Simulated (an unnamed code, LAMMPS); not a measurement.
Ge lens of 9 atoms, radius 0.50 nm, coherent in Si, 5x5x5 cubic cells at the host's lattice parameter

Cell 27.35 × 27.35 × 27.35 Å, Si991Ge9, 1000 atoms. Prepared with Tersoff's 1989 multicomponent potential (SiCGe.tersoff) (LAMMPS): minimisation. 

That structure was relaxed on with the unnamed code with PBE, support functions at accuracy medium on the grid of 370 eV. Basis: localised support functions (accuracy medium) on a full density matrix. k-points: zone centre alone; occupations: Fermi-Dirac, 0.010 eV; spin polarisation not allowed. Scalar-relativistic, no spin-orbit coupling.

**Question.** What does DFT change in the classical structure?

**Answer.** Very little: over 3 steps in the fixed cell, atoms move by 0.003 Å root mean square, 0.02 Å at most.
| quantity | classical minimum | after DFT steps |
|---|---|---|
| 4-fold atoms (%) | 100.0 | 100.0 |
| spread of bond angles (°) | 0.2 | 0.3 |
